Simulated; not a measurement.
Where the default PAW files enter, the runs use the earlier of the program's two default sets.

By PBEsol, the system below comes out a metal.

Here is the system:

```
CELL_PARAMETERS angstrom
      2.47056     0.00000     0.00000
     -1.23528     2.13957     0.00000
      0.00000     0.00000     8.08823
ATOMIC_POSITIONS crystal
  Co 0.00000 0.00000 0.00000
  Co 0.00000 0.00000 0.50000
  Co 0.33333 0.66667 0.25000
  Co 0.66667 0.33333 0.75000
```

Space group of this cell: P6_3/mmc. The cell is taken as given; by PBEsol its mean pressure is -6.3 GPa.

Signs of the converged moments (0: under 0.4 μB), in the order of the atoms: + + + +.

The current flows along the normal of the first two printed cell vectors, the (001) plane of the conventional cell. No spin-orbit coupling; the value is a mean over 0.1 eV about the Fermi level. The run is spin-polarised; the ferromagnetic order is imposed and was not compared with others.

Question: Give the ballistic conductance per area that PBEsol yields.

Answer: 1.1 × 10¹⁵ S/m² for both spins, 0.41 from spin up and 0.69 from spin down (polarisation -26 %).
